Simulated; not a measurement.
The starting structures come from a database of crystals and need not be the phases stable at ambient conditions.

By PBEsol, the system below comes out a metal.

A figure of merit of an interconnect metal is its ballistic conductance per area.

Consider the following.

```yaml
crystal:
  lattice:
    - [4.74018, 0.00000, 0.00000]
    - [0.00000, 6.70363, 0.00000]
    - [0.00000, 3.35181, 3.35181]
  atoms:
    - { symbol: V, position: [0.00000, 0.50000, 0.75000] }
    - { symbol: V, position: [0.00000, 0.50000, 0.25000] }
    - { symbol: V, position: [0.50000, 0.75000, 0.25000] }
    - { symbol: V, position: [0.50000, 0.25000, 0.75000] }
    - { symbol: V, position: [0.75000, 0.00000, 0.50000] }
    - { symbol: V, position: [0.25000, 0.00000, 0.50000] }
    - { symbol: Ge, position: [0.50000, 0.50000, 0.00000] }
    - { symbol: Ge, position: [0.00000, 0.00000, 0.00000] }
```

The cell is taken as given; by PBEsol it stands under a pressure of -4.3 GPa.

Signs of the converged moments (0: under 0.4 μB), in the order of the atoms: 0 0 0 0 0 0 0 0.

The current flows along the normal of the first two printed cell vectors, the (110) plane of the conventional cell. No spin-orbit coupling; the value is a mean over 0.1 eV about the Fermi level. The run is spin-polarised; it started from parallel moments on V, which vanished, so the state is non-magnetic. No other magnetic order was tried.

Q: State the ballistic conductance per area according to the program with PBEsol.

A: 0.90 × 10¹⁵ S/m² for both spins.
